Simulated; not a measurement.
Consider a 16-atom supercell of PbS in the rock salt structure (space group Fm-3m, No. 225; a = 5.974 Å) at its relaxed geometry.

Level of theory: Kohn–Sham DFT with the r2SCAN functional, run with PAW and 500 eV plane waves, spin-orbit coupling left out.

Base values:

The pressure is 0.0 GPa.

Perturbation: a neutral Pd on a Pb site (arrangement B), atoms relaxed at fixed cell, starting from a slightly rattled geometry.

Tabulated Pauling electronegativity and covalent radius: Pb 2.33, 1.46 Å; Pd 2.20, 1.39 Å.

**Question.** Predict the new pressure.

**Answer.** The pressure goes from zero to -1.1 GPa.

**Question.** Predict the new largest displacement of a host atom from its site in the perfect cell.

**Answer.** The largest displacement of a host atom from its site in the perfect cell is 0.31 Å.

**Question.** Predict the new shift of the substituted atom off its lattice site.

**Answer.** The shift of the substituted atom off its lattice site comes out as 0.49 Å.

The magnetic state is the one reached from the starting moments; the real material's order can differ, and small cells can't hold many antiferromagnetic ones. In so small a cell the defect repeats every few ångströms: this is an ordered compound, not a dilute defect. Gaps under 0.05 eV, about the width of the smearing, are given as zero. The defect cell is spin-polarised and ends with 2.0 μB.
